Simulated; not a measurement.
How far PBE and r2SCAN part for CdTe, isotropic strain +1.87 %

Consider CdTe in the zinc blende structure (space group F-43m, No. 216; a = 6.619 Å).

(Cell as relaxed with PBE.)

Levels (PAW, earlier PAW set): PBE (420 eV, spin-orbit coupling left out); r2SCAN (500 eV, no spin-orbit coupling).

Each level relaxes its own structure.

```
base                      PBE    r2SCAN
-------------------  --------  --------
volume per atom      36.24 Å³  35.26 Å³
lattice parameter a   6.619 Å   6.558 Å
band gap              0.58 eV   1.16 eV
```

The change: every lattice vector is stretched by 1.87 %; the atoms relax in the strained cell.

```tsv
quantity	PBE	r2SCAN
electron mass (principal values)	0.041 mₑ (at Γ)	?
shift of the gap caused by the change	-0.16 eV	?
band gap	0.42 eV	?
```

What does r2SCAN give?


- electron mass (principal values), r2SCAN: 0.081 mₑ (at Γ)
- shift of the gap caused by the change, r2SCAN: -0.18 eV
- band gap, r2SCAN: 0.98 eV

PBE's band gap lies 0.56 eV below r2SCAN's. Neither level is exact; r2SCAN is the comparison here, not a measurement.

Spin-orbit coupling, missing from the scalar runs, can matter with Te. Effective masses come from finite differences of ±0.01 Å⁻¹. One number stands for values within 4 % of each other. No phonon test of stability was made.
